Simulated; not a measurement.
Base system: CdSe in the zinc blende structure (space group F-43m, No. 216).

```xyz
2
Lattice="0.0000 3.0982 3.0982 3.0982 0.0000 3.0982 3.0982 3.0982 0.0000" Properties=species:S:1:pos:R:3 pbc="T T T"
Cd     0.0000     0.0000     0.0000
Se     1.5491     1.5491     1.5491
```

Cartesian axes are those of the cell as printed.

All numbers come from PBE (plane waves to 420 eV, PAW, scalar-relativistic without spin-orbit coupling).

Before the change:

| Quantity | Result |
|---|---|
| Valence-band top at Γ | 0.00, 0.00, 0.00 eV |
| Electron mass | 0.052 mₑ (at Γ) |

One thing is altered: uniaxial strain ε_zz = −2.00 %, all other strain components held at zero; the atoms relax in the strained cell.

### Question
What happens to the valence-band top at Γ, stress and electron mass?

### Answer
The valence-band top at Γ (three highest levels, from the VBM) becomes 0.00, -0.06, -0.06 eV (base: 0.00, 0.00, 0.00 eV); the stress (xx, yy, zz, yz, xz, xy; compression positive) is (0.82, 0.82, 1.14, 0.00, 0.00, 0.00) GPa; the electron mass changes from 0.052 mₑ (at Γ) to 0.052 mₑ along z, 0.056 mₑ across (at Γ).

The levels and masses belong to the bands next to the band gap. Masses are band curvatures over ±0.01 Å⁻¹ around the edge. Whether these cells are dynamically stable was not tested.

The program is a first-principles code.
